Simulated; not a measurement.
Zone-centre phonon calculation of a sheet of SiGe (2 atoms in the cell) at several settings

```xyz
2
Lattice="4.2204 0.0000 0.0000 -2.1102 3.6550 0.0000 0.0000 0.0000 14.0000" Properties=species:S:1:pos:R:3 pbc="T T T"
Ge     2.1102     1.2183     7.0000
Si     0.0000     2.4367     7.0000
```

Base: LDA (PW92), default PAW files made with PBE run with an electronic-structure code. Its settings: basis.ecutwfc = 30.9 Ry; kpoints.mp_grid.grid = 7 7 1; hamiltonian.xc = lda; hamiltonian.pseudopotentials = {kind: paw} (the program's default PAW files); scf.occupations.method = cold; scf.occupations.width = 0.01 Ry.

Each line gives the change from the base single point and the result:

- phonons.method: default → dfpt: zone-centre frequencies (cm⁻¹; negative means imaginary) -130, 0, 0, 0, 344, 344.
- scf.convergence.dr2_threshold: default (1e-11 eV in the phonon run above) → 0.0001 eV; phonons.method: default → dfpt: zone-centre frequencies (cm⁻¹; negative means imaginary) -130, 0, 0, 0, 344, 344.

The starting cell was generated: these elements placed on a structure prototype, without a prior relaxation; it need not be a known phase or ordering of this composition.

The frequencies belong to this flat, unrelaxed sheet, which is under tension and metallic in these runs.

Left out of this page: 1 run of the series outside the window shown, repeating another row's setting, or not comparable.

Keys are those of the program.
